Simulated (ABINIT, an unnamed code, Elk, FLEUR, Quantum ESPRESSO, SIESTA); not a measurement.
# GaP (F-43m, 2 atoms in the cell) computed with different codes at matched settings

Self-consistent single point.

```yaml
crystal:
  lattice:
    - [0.00000, 2.72500, 2.72500]
    - [2.72500, 0.00000, 2.72500]
    - [2.72500, 2.72500, 0.00000]
  atoms:
    - { symbol: Ga, position: [0.00000, 0.00000, 0.00000] }
    - { symbol: P, position: [0.25000, 0.25000, 0.25000] }
```

Shared settings, as the unnamed code writes them: kpoints.mp_grid.grid = 5 5 5; magnetization.spin_orbit = true; scf.occupations.method = fermi_dirac; scf.occupations.width = 0.01 eV. Potentials and cutoffs stand in the table.

```
code                                                                                                                                                                   model  pressure (GPa)  gap on the mesh (eV)         cutoff
----------------  ----------------------------------------------------------------------------------------------------------------------------------------------------------  --------------  --------------------  -------------
Elk                                  PBE, spin-orbit coupling in second variation, all-electron FP-LAPW, Elk's shipped species files, APW+lo basis with extra local orbitals               –                 1.544       rgkmax 8
FLEUR                                                              PBE, all-electron FLAPW (FLEUR), scalar-relativistic valence with spin-orbit coupling in second variation               –                 1.566  Kmax 4 1/bohr
unnamed                                                                                                                      PBE with spin-orbit coupling, default PAW files            2.63                 1.567         420 eV
ABINIT                                                                         PBE, spin-orbit coupling, norm-conserving pseudopotentials (PseudoDojo nc-fr-04 PBE standard)            2.75                 1.569          40 Ha
SIESTA            GGA PBE with spin-orbit coupling, numerical atomic orbitals TZP, PseudoDojo PBE fully relativistic norm-conserving potentials (rewritten from UPF to PSML)               –                 1.539    grid 350 Ry
Quantum ESPRESSO                                                              PBE, spin-orbit coupling, PseudoDojo fully relativistic norm-conserving (PBE) pseudopotentials            2.74                 1.569          80 Ry
```

A dash marks a value that a program does not give, or that is left out as unsure.

Gaps are read on the mesh.

The spread over the programs that give each value: gap on the mesh within 0.030 eV.

SIESTA uses small atom-centred bases, whose incompleteness enters pressures, forces and empty levels differently from a plane-wave cutoff. Elk and FLEUR treat all electrons, but the usual bases taken here (sphere radii, linearisation, local orbitals, empty states) were not tested for convergence, so the values are no reference for the others.

The starting cell has typed, rounded lattice constants, without a prior relaxation at this level.

Keys are those of the unnamed code.
